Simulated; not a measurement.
# Habitual settings against a tight run: a (001) slab of ZnCu2SnSe4 (cut from a parent of space group no. 82; 16 atoms in the cell)

Self-consistent single point.

```
CELL_PARAMETERS angstrom
      5.68470     0.00000     0.00000
      0.00000     5.68470     0.00000
      0.00000     0.00000    21.98760
ATOMIC_POSITIONS crystal
  Zn 0.00000 0.50000 0.33554
  Zn 0.50000 0.00000 0.59659
  Cu 0.50000 0.00000 0.33554
  Cu 0.00000 0.00000 0.72712
  Cu 0.00000 0.50000 0.59659
  Cu 0.50000 0.50000 0.46607
  Sn 0.50000 0.50000 0.72712
  Sn 0.00000 0.00000 0.46607
  Se 0.26651 0.25973 0.39821
  Se 0.75973 0.23349 0.27288
  Se 0.73349 0.74027 0.39821
  Se 0.24027 0.76651 0.27288
  Se 0.76651 0.75973 0.65925
  Se 0.25973 0.73349 0.53393
  Se 0.23349 0.24027 0.65925
  Se 0.74027 0.26651 0.53393
```

Method: PBE, PAW files (plane waves).

Base settings: basis.ecutwfc = 420 eV; kpoints.mp_grid.grid = 4 4 1; hamiltonian.xc = pbe; hamiltonian.pseudopotentials = {kind: paw} (the program's default PAW files); scf.occupations.method = cold; scf.occupations.width = 0.05 eV.

Tight run (finer mesh or higher cutoff; not a proven limit): basis.ecutwfc: 420 eV → 590 eV; kpoints.mp_grid.grid: 4 4 1 → 6 6 1; scf.convergence.dr2_threshold: default (1e-07 eV) → 1e-09 eV. It gave Fermi level (on the code's own zero) 1.95 eV; pressure averaged over the cell with its vacuum 0.23 GPa; largest force (vector length) 1.115 eV/Å.

Quick runs, as changes from the base:
- A: the base itself
- B: basis.ecutwfc: 420 eV → 335 eV; kpoints.mp_grid.grid: 4 4 1 → 6 6 1; scf.occupations.method: cold → fermi_dirac; scf.occupations.width: 0.05 eV → 0.5 eV
- C: basis.ecutwfc: 420 eV → 250 eV; kpoints.mp_grid.grid: 4 4 1 → 3 3 1
- D: basis.ecutwfc: 420 eV → 250 eV; kpoints.mp_grid.grid: 4 4 1 → 6 6 1; hamiltonian.xc: pbe → lda; scf.occupations.method: cold → methfessel_paxton; scf.occupations.width: 0.05 eV → 0.136 eV; scf.convergence.dr2_threshold: default (1e-07 eV) → 0.001 eV [LDA (PW92)]

Energies are extrapolated to zero smearing width, which holds to low order in the width alone.

Dashes: time of C, under 30 s; energy of D, another energy zero.

† marks runs with another functional, U, potentials or spin treatment: their distance from the tight run is not a convergence error alone.

The count of work is k-points × plane waves × bands × iterations; it is no time. Core times come from one kind of shared machine and are given to one figure; runs under 30 s give none.

The starting cell comes from a database of computed structures (which also holds hypothetical and non-ambient phases and stackings), without a prior relaxation at this level. The slab is cut from that crystal, and its faces are unrelaxed. Its lattice was rescaled in the plane by a random factor within 2.5 % of one. Spin polarisation is off. The two faces of this cut differ, and no dipole correction was used. In the base run, forces exceed 1 eV/Å.

| run | energy less tight (meV/atom) | largest miss in a force vector (eV/Å) | count of work / tight | core time / tight (rough) |
|---|---|---|---|---|
| A | -0.7 | 0.035 | 0.24 | 0.2 |
| B | 3.0 | 0.483 | 0.31 | 0.3 |
| C | 742.3 | 0.223 | 0.058 | – |
| D† | – | 0.550 | 0.16 | 0.2 |

Among the runs at the tight run's level, the energy misses run from 0.7 to 742.3 meV/atom.

Left out of this page: 2 runs of the series outside the window shown, repeating another row's setting, or not comparable.

Keys are those of the program.
